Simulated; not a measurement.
## Response to strain in WSi2

Take WSi2 (space group I4/mmm, No. 139; relaxed with 0.1 eV smearing) as the base.

```
WSi2
1.0
   -1.61459     1.61459     3.93512
    1.61459    -1.61459     3.93512
    1.61459     1.61459    -3.93512
W Si
1 2
Direct
  0.00000   0.00000   0.00000
  0.33452   0.33452   0.00000
  0.66548   0.66548   0.00000
```

Cartesian axes are those of the cell as printed.

Strains are applied to the cell and any free atomic positions relax; under biaxial strain the out-of-plane vector relaxes too; under stress the whole cell relaxes.

Computed with DFT with PBE, PAW potentials and a 420 eV plane-wave cutoff, no spin-orbit coupling, earlier PAW set.

Notes on the quantities. pressure: mean of the normal stresses, compression positive; energy relative to the base: free energy F.

```json
[
 {"change": "base", "shortest interatomic distance": "2.605 Å", "pressure": "0.0 GPa", "energy relative to the base": "0 meV/atom", "space group": "I4/mmm (No. 139)"},
 {"change": "biaxial strain −3.80 %, plane normal [001], relaxed out of plane", "shortest interatomic distance": "2.570 Å", "pressure": "14.5 GPa", "energy relative to the base": "+67 meV/atom", "space group": "I4/mmm (No. 139)"},
 {"change": "biaxial strain +0.51 %, plane normal [001], relaxed out of plane", "shortest interatomic distance": "2.598 Å", "pressure": "-1.7 GPa", "energy relative to the base": "+1.1 meV/atom", "space group": "I4/mmm (No. 139)"},
 {"change": "biaxial strain +4.36 %, plane normal [001], relaxed out of plane", "shortest interatomic distance": "2.557 Å", "pressure": "-12.0 GPa", "energy relative to the base": "+73 meV/atom", "space group": "I4/mmm (No. 139)"},
 {"change": "isotropic strain −5.62 %", "shortest interatomic distance": "2.468 Å", "pressure": "55.4 GPa", "energy relative to the base": "+0.323 eV/atom", "space group": "I4/mmm (No. 139)"},
 {"change": "isotropic strain +1.31 %", "shortest interatomic distance": "2.628 Å", "pressure": "-7.8 GPa", "energy relative to the base": "+14 meV/atom", "space group": "I4/mmm (No. 139)"},
 {"change": "isotropic strain +2.24 %", "shortest interatomic distance": "2.643 Å", "pressure": "-12.5 GPa", "energy relative to the base": "+39 meV/atom", "space group": "I4/mmm (No. 139)"},
 {"change": "uniaxial strain ε_xx = +2.78 %", "shortest interatomic distance": "2.598 Å", "pressure": "-5.3 GPa", "energy relative to the base": "+13 meV/atom", "space group": "Immm (No. 71)"},
 {"change": "uniaxial stress, 0.5 GPa tension along z", "shortest interatomic distance": "2.607 Å", "pressure": "–", "energy relative to the base": "0.0 meV/atom", "space group": "I4/mmm (No. 139)"},
 {"change": "tensor shear ε_xy = −1.07 %", "shortest interatomic distance": "2.605 Å", "pressure": "0.1 GPa", "energy relative to the base": "+3.9 meV/atom", "space group": "Fmmm (No. 69)"}
]
```

Stability under load was not tested beyond the relaxation. The final runs are not spin-polarised.
